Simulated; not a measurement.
Output of an unnamed-code run (abridged):

```
WARN the atoms were moved onto the symmetric positions of the space group found under crystal.symmetry.tolerance 1.0e-5 (fractional …
WARN dft: RAYON_NUM_THREADS=1 ignored (pool sized by the plan → 1); use --threads N
Pseudopotentials: kind: paw
Pseudopotential: Zr, paw, valence charge 12
Crystal: 2 atoms, lattice volume = 47.233 Å³
Basis set: ecut = 420 eV, 941 PW (Γ), exchange–correlation on 48×48×72 points (8 copies of the dense FFT grid, shifted against one another)
Bands: 16, of which v1, the nominal top of the filled ones, is band 12 counted from 1 (11 counted from 0)
Symmetry: 12 space group operations
Space group: P-3m1 (ITA 164), of the structure as read, at distance tolerance 3.6e-5 Å
k-points: 112 of 1008
Initial density: superposition of atomic densities (neutral atoms: chi_scale 0, normalization atom), corrected by the library's trained network
Initial wavefunctions: pseudopotential atomic-orbital guess
Eigensolver: davidson
Functional: x = pbe(κ = 0.804, μ = 0.2195149727645171), c = pbe(β = 0.06672455060314922)
SCF iter   1: F=—  HF=-8367.668670 eV  |F-HF|=—  |Δ(HF+E_count)|=         —  Δρ=3.35e-3  dr2=2.74e-3  ethr=1.77e-3  ⟨swp⟩=4.8  Hψ=7604  notcnv=0
all-band conjugate gradients solve this SCF's bands
preconditioner: auto → Kerker (q_TF=auto, 2.437 Å⁻¹)
SCF iter   2: F=—  HF=-8367.667760 eV  |F-HF|=—  |Δ(HF+E_count)|=   9.10e-4  Δρ=1.99e-3  dr2=1.01e-3  ethr=1.14e-5  ⟨swp⟩=2.8  Hψ=3832  notcnv=0
SCF iter   3: F=—  HF=-8367.668024 eV  |F-HF|=—  |Δ(HF+E_count)|=   2.64e-4  Δρ=2.99e-4  dr2=3.38e-5  ethr=4.23e-6  ⟨swp⟩=2.3  Hψ=2630  notcnv=0
SCF iter   4: F=—  HF=-8367.668017 eV  |F-HF|=—  |Δ(HF+E_count)|=   7.35e-6  Δρ=9.31e-5  dr2=3.65e-6  ethr=1.41e-7  ⟨swp⟩=2.8  Hψ=2992  notcnv=0
iter 5 did not close the SCF: its close was put off for the readings that it lacked (scf_convergence_deferred on its scf_iter line)
SCF iter   5: F=-8367.668017 eV  HF=-8367.668017 eV  |F-HF|=7.42e-9  |Δ(HF+E_count)|=   1.39e-7  Δρ=1.38e-5  dr2=6.14e-8  ethr=1.52e-8  ⟨swp⟩=3.0  Hψ=3125  notcnv=0
SCF iter   6: F=-8367.668017 eV  HF=-8367.668017 eV  |F-HF|=1.35e-9  |Δ(HF+E_count)|=   1.81e-8  Δρ=2.89e-6  dr2=3.34e-9  ethr=2.56e-10  ⟨swp⟩=2.1  Hψ=5755  notcnv=0
SCF 1 converged in 6 iterations: F = -8367.668017 eV  dr2 = 3.34e-9
SCF converged after 6 iterations
Free energy (F): -8367.668017 eV
Harris-Foulkes:  -8367.668017 eV  (|F-HF|=1.35e-9)
Internal energy: -8367.656355 eV  (E = F + TS)
E sigma→0 (E₀):  -8367.662186 eV
Entropy (-TS):   -0.011661 eV (-5.831 meV/atom)
Fermi energy:    13.788960 eV
--- Per-component energies (eV) ---
  E_band       = -199.613751
  E_kinetic    = 664.456730
  E_local      = -1268.301490  (includes V_loc(G=0)·N_el)
  E_nonlocal   = 160.936310
  E_hartree    = 392.639241
  E_xc         = -322.635400
  E_vxc        = -380.933255  (∫ρ·V_xc dr)
  E_paw        = -5908.184926  (= ΣΔE_a)
  E_vpaw       = -161.049151  (= ΣTr[D̂ρ^β])
  E_aug_tail   = 0.000049  (compensation charges beyond the density's cutoff)
  E_ewald      = -2086.566869
  E_smearing   = -0.011661  (= −TS)
  E_closure    = 0.000000  (closes the sum)
  Σ components = -8367.668017   (vs F -8367.668017, Δ=0.00e0)
--- Forces (eV/Å), atoms counted from 1 ---
  atom   1  Zr     0.00000000    -0.00000000    -0.17386272
  atom   2  Zr     0.00000000     0.00000000     0.17386272
  max |Σ_I F_I| component: 1.85e-17 eV/Å
--- Stress (GPa, compression-positive) ---
       -0.884361       0.000000      -0.000000
       -0.000000      -0.884361      -0.000000
       -0.000000       0.000000      -0.496054
  P = ⅓ Tr σ = -0.7549 GPa (-7.549 kbar)
  The stress holds the Pulay correction. Without it, at fixed plane waves, as pw.x and ABINIT print it: P = -0.7728 GPa
--- Band table (eV; the first three rows and the last of 112) ---
  k-point 0: bands = ["-35.0785", "-34.9317", "-13.5842", "-12.7507", "-12.7507", "-12.6203", "-12.6142", "-12.6142", "8.1540", "10.7805", "14.6304", "14.6304", "14.6904", "14.9782", "15.2937", "15.2937"]
  k-point 1: bands = ["-35.0715", "-34.9389", "-13.5398", "-12.7442", "-12.7442", "-12.6708", "-12.6209", "-12.6209", "8.3214", "10.7631", "14.4754", "14.5466", "14.5466", "14.7614", "15.1763", "15.1763"]
  k-point 2: bands = ["-35.0520", "-34.9589", "-13.4145", "-12.8099", "-12.7260", "-12.7260", "-12.6393", "-12.6393", "8.7943", "10.6209", "13.9605", "14.3886", "14.4485", "14.4485", "14.9060", "14.9060"]
  k-point 111: bands = ["-34.9156", "-34.9156", "-13.3550", "-13.3550", "-13.1766", "-13.0962", "-12.7784", "-12.7784", "12.3683", "12.3683", "12.3726", "12.6310", "13.7403", "13.7403", "15.5774", "16.0940"]
```

The structure:

```
CELL_PARAMETERS angstrom
      1.62308    -2.81125     0.00000
      1.62308     2.81125     0.00000
      0.00000     0.00000     5.17575
ATOMIC_POSITIONS crystal
  Zr 0.33333 0.66667 0.25966
  Zr 0.66667 0.33333 0.75000
```

### Question
What input produced this log?

### Answer
Other spellings and defaults could give the same log, and not every line can be read from it. The input that was run (DFT, PBE, plane waves, default PAW files):

Unnamed-code input:
```yaml
# Zr
crystal:
  lattice:
    - [1.623075, -2.811248, 0.000000]
    - [1.623075, 2.811248, 0.000000]
    - [0.000000, 0.000000, 5.175750]
  atoms:
    - { symbol: Zr, position: [0.333333, 0.666667, 0.259660] }
    - { symbol: Zr, position: [0.666667, 0.333333, 0.750000] }
basis:
  ecutwfc: 420.0
kpoints:
  mp_grid: { grid: [12, 12, 7] }
hamiltonian:
  xc: pbe
  pseudopotentials: { kind: paw }
scf:
  occupations: { method: gaussian, width: 0.1 }
output:
  forces: true
  eigenvalues: true
  stress: true
```

The starting cell has typed, rounded lattice constants, without a prior relaxation at this level. Its lattice was rescaled by up to half a per cent. One atom was moved a little off its site on purpose. The unnamed code's pressure includes its estimate of the finite-basis (Pulay) stress.

The unnamed code is a program for electronic structure.
